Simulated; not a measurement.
A computed series for Ce: magnetic orders

The parent structure is Ce in the fcc (Cu type) structure (space group Fm-3m, No. 225).

```cif
data_Ce
_chemical_formula_sum 'Ce1'
_space_group_name_H-M_alt 'P 1'
_space_group_IT_number 1
_cell_length_a 3.34578
_cell_length_b 3.34578
_cell_length_c 3.34578
_cell_angle_alpha 60.000
_cell_angle_beta 60.000
_cell_angle_gamma 60.000
loop_
_space_group_symop_operation_xyz
  'x, y, z'
loop_
_atom_site_label
_atom_site_type_symbol
_atom_site_fract_x
_atom_site_fract_y
_atom_site_fract_z
_atom_site_occupancy
Ce1 Ce 0.00000 0.00000 0.00000 1
```

Each order is relaxed in cell and atoms; arrows give the starting signs on the magnetic atoms.

Level of theory: PBE, PAW, 420 eV (no spin-orbit coupling), earlier PAW set.

Notes on the quantities. space group: of the atoms, moments ignored.

```csv
case,volume per atom,space group
base,26.48 Å³,Fm-3m (No. 225)
"↑↓ start, q = (0, 1/2, 1/2), 2 atoms",26.49 Å³,I4/mmm (No. 139)
non-magnetic,26.47 Å³,Fm-3m (No. 225)
"↑↓ start, q = (0, 0, 1/2), 2 atoms",26.49 Å³,R-3m (No. 166)
```

The 4f electrons are in the valence with no U and their state was not checked, so volumes and moments can be off. Stability against distortions was not tested. Starting moments died away, wholly or in part, for ↑↓ start, q = (0, 1/2, 1/2), 2 atoms, the base and ↑↓ start, q = (0, 0, 1/2), 2 atoms; another magnetic solution may exist. The final runs are not spin-polarised.
